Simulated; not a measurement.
SrO under load (space group I4/mmm), the program with PBE, rigid bands. Condition of this run: uniaxial stress along [001] of 9 GPa (compression positive) (the target of the relaxation). Band gap 3.00 eV, N_c = 1.10e19 cm⁻³ and N_v = 1.71e20 cm⁻³ at 300 K, conductivity masses along x (a = (0.00, 2.59, 2.45) Å; b = (2.59, 0.00, 2.45) Å; c = (2.59, 2.59, 0.00) Å) of 0.401 mₑ (electrons) and 5.72 mₑ (holes). Take k_BT = 0.02585 eV.

Q: A film of it is 3 nm thick, with its normal along the direction named. Estimate the confinement energies in an infinite well.

A: ħ²π²/(2m t²) = 0.376 eV·nm²/(m/mₑ × t²) gives 104 meV for electrons and 7.30 meV for holes, so the gap would widen to about 3.11 eV. Finite barriers and nonparabolic bands lower this, and with several valleys or bands the heaviest mass along the normal sets the lowest level, not this average.

Q: What thermal injection velocity √(2k_BT/πm) limits a ballistic channel along the direction named?

A: 8.50e6 cm/s for electrons and 2.25e6 cm/s for holes, a ratio of √(m_h/m_e) = 3.78, for dilute carriers.

Q: Find the intrinsic carrier density and the intrinsic Fermi level.

A: n_i = √(N_c N_v) exp(−E_g/2k_BT) = 4.34e19 × exp(−58.02) = 2.7e-6 cm⁻³. The level lies (k_BT/2) ln(N_v/N_c) = 35 meV from mid-gap (positive towards the conduction band). Each 0.1 eV added to the gap lowers n_i by a factor of 6.9.

Rigid bands with the computed gap; masses take one relaxation time for all states. Spin-orbit coupling is left out; where it splits the top of the valence band, N_v and the p-type Seebeck coefficient come out somewhat high without it. Geometry: cell and atoms relaxed with PBEsol.
